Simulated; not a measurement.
Consider a 16-atom cell of (Zn,Cd)Se started in the zinc blende structure, site fractions Zn 0.625, Cd 0.375, short-range order -0.07 in the first shell of the mixed sites (0 is random, a negative value favours unlike neighbours), space group R3m at the end, an ordered arrangement that its symmetry holds. Its start:

```
CELL_PARAMETERS angstrom
      0.00163     5.92118     5.92118
      5.92118     0.00163     5.92118
      5.92118     5.92118     0.00163
ATOMIC_POSITIONS crystal
  Cd 0.99973 0.99973 0.00522
  Zn 0.99893 0.99893 0.49893
  Zn 0.99923 0.49969 0.99969
  Cd 0.99973 0.50522 0.49973
  Zn 0.49969 0.99923 0.99969
  Cd 0.50522 0.99973 0.49973
  Zn 0.50013 0.50013 0.00013
  Zn 0.49969 0.49969 0.49923
  Se 0.13140 0.13140 0.13016
  Se 0.11804 0.11804 0.61804
  Se 0.13768 0.61182 0.11182
  Se 0.13140 0.63016 0.63140
  Se 0.61182 0.13768 0.11182
  Se 0.63016 0.13140 0.63140
  Se 0.62534 0.62534 0.12534
  Se 0.61182 0.61182 0.63768
```

The mixing enthalpy is taken against the end members in the zinc blende type (which need not be the stable form of CdSe), relaxed in the same cell and mesh.

These are PBE (plane waves to 420 eV, PAW) values and carry that method's errors. Scalar-relativistic, without spin–orbit coupling; PBE gaps are too small against experiment. Its k-point mesh 4×4×4, Fermi–Dirac width 0.01 eV.

```
end member  weight  volume per atom (Å³)  PBE gap (eV)
----------  ------  --------------------  ------------
ZnSe         0.625                 23.56          1.15
CdSe         0.375                 29.73          0.49
```

**Question.** Predict the alloy's volume, bond lengths, mixing enthalpy and gap.

**Answer.** The volume per atom is 25.80 Å³, the Se–Zn bonds is 2.514 Å on average, from 2.448 to 2.556 (20) and the Cd–Se bonds is 2.640 Å on average, from 2.625 to 2.652 (12). The mixing enthalpy per site of the mixed sublattice is 44 meV and the departure of the mean lattice parameter from Vegard's line is under 0.15 %, inside the noise of the relaxations. The PBE gap over the mesh and listed points off it is 0.73 eV. The gap bowing from this cell (PBE) is 0.7 eV.
